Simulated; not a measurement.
**hcp Zr (0 0 1) on wurtzite GaN (0 0 1) (film strained to the substrate, faces as cut)**

A periodic stack without vacuum, hcp Zr (0 0 1) on wurtzite GaN (0 0 1) (film strained to the substrate, faces as cut): substrate slab Ga6N6, film Zr4, surface cells [[0, -1], [1, 0]] and [[0, 1], [-1, 0]], film strained by -0.4 and -0.4 %, faces Ga/N and Zr/Zr as cut (like faces can put a slab off its formula). The GaN is cut through its closely spaced Ga–N double layers, so each face atom keeps only one bond to the slab; the usual polar faces are cut between the double layers and keep three.

The start was prepared with a machine-learned potential, and the result is one local minimum, with the in-plane cell held and forces under 0.04 eV/Å; the film can end far from its bulk form.

Calculation: PBE (plane waves to 420 eV, PAW). Scalar-relativistic, without spin–orbit coupling; the runs are not spin-polarised; PBE gaps are too small against experiment. Its k-point mesh 11×11×1, Fermi–Dirac width 0.05 eV.

interface area: 9.0 Å²
period: 26.21 Å
gaps between the outermost planes at the two interfaces: 0.99 and 2.22 Å
Ga–Zr contacts across the interfaces within 1.22 times the sum of covalent radii: 6, mean 3.19 Å
N–Zr contacts across the interfaces within 1.22 times the sum of covalent radii: 3, mean 2.10 Å
estimate of the barrier: withheld, since the two interfaces are unlike
slope of the mean potential energy in the substrate: -3.2 MV/cm × e

```xyz
16
Lattice="3.2180 -0.0002 0.0708 1.6086 2.7870 0.0707 -1.0107 -0.5892 26.1866" Properties=species:S:1:pos:R:3 pbc="T T T"
Ga     3.6370     2.1371     1.0685
Ga     1.9695     1.1743     3.6359
N      3.5922     2.1112     3.0542
N      1.9243     1.1481     5.6209
Ga     3.5189     2.0688     6.3054
Ga     1.8507     1.1054     8.8783
N      3.4737     2.0425     8.2878
N      1.8057     1.0794    10.8603
Ga     3.4005     2.0001    11.5451
Ga     1.7333     1.0374    14.1193
N      3.3561     1.9744    13.5287
N      1.6806     1.0068    16.0910
Zr     3.2683     1.9233    17.1236
Zr     1.1599     0.7037    19.8554
Zr     2.7400     1.6154    22.4412
Zr     1.0706     0.6508    24.9917
```
